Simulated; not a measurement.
The reference is ZnSe in the zinc blende structure (space group F-43m, No. 216; a = 5.733 Å). Axes: x, y, z lie along the cube axes.

The values are results of PBE, no spin-orbit coupling, earlier PAW set, not measurements.

Strains are applied to the cell and any free atomic positions relax; under biaxial strain the out-of-plane vector relaxes too.

One change was made to it. Results:

The valley order (the lowest conduction-band minima on the path, energy above the VBM, named in the base's zone) goes from Γ 1.15 eV; L along ⟨111⟩ 2.48 eV to Γ 1.21 eV; L along ⟨111⟩ 2.51 eV; the energy goes up by 0.9 meV/atom.

Task: Which change produced these results?
A. tensor shear ε_yz = +2.84 %
B. uniaxial strain ε_zz = −4.05 %
C. isotropic strain +0.87 %
D. biaxial strain −4.63 %, plane normal [001], relaxed out of plane
E. isotropic strain −0.49 %

Result: E, isotropic strain −0.49 %. For comparison, the valley order in the other runs: uniaxial strain ε_zz = −4.05 % gives Γ 1.21 eV; L along [1-11] 2.44 eV; tensor shear ε_yz = +2.84 % gives Γ 0.96 eV; L along [1-11] 2.11 eV; biaxial strain −4.63 %, plane normal [001], relaxed out of plane gives Γ 1.14 eV; L along [111] 2.30 eV; isotropic strain +0.87 % gives Γ 1.05 eV; L along ⟨111⟩ 2.44 eV.

The levels and masses belong to the bands next to the band gap. Stability against distortions was not tested.
